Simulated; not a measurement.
BaF₂ (P6₃/mmc, No. 194, 6 atoms in the cell; start mp-8644; a measured phase of this formula has another space group) was calculated with PBEsol (plane waves, PAW).

Settings: plane-wave cutoff 520 eV, 12×12×6 k mesh (along the axes of the cell as run), Fermi–Dirac smearing 0.01 eV, scalar-relativistic PAW data made under PBE.

Cell (relaxed at this level):

BaF2 is modelled in the hexagonal space group P6₃/mmc (No. 194), Pearson symbol hP6. Lattice parameters: a = 4.3575 Å, b = 4.3575 Å, c = 5.9955 Å, α = 90.00°, β = 90.00°, γ = 120.00°. Ba on 2c is coordinated by 3 F at 2.516 Å and 8 F at 2.928–2.998 Å. F1 on 2a is coordinated by 6 Ba at 2.928 Å (octahedral). F2 on 2d is surrounded by 3 Ba at 2.516 Å and 2 Ba at 2.998 Å (trigonal bipyramidal). (Neighbours: up to the widest gap in distance over summed covalent radii, below 1.35, at either atom; cation-cation and far metal-metal contacts left out.)

Q: Estimate the band gap, smallest direct gap on the k points sampled and Γ–Γ gap that the calculation returns.

A: 
- band gap = 5.98 eV
- smallest direct gap on the k points sampled = 6.17 eV
- Γ–Γ gap = 6.28 eV

Spin–orbit coupling is not included.

Computed values are for the static lattice.

A start named mp-… is a Materials Project structure, which need not be a measured phase.
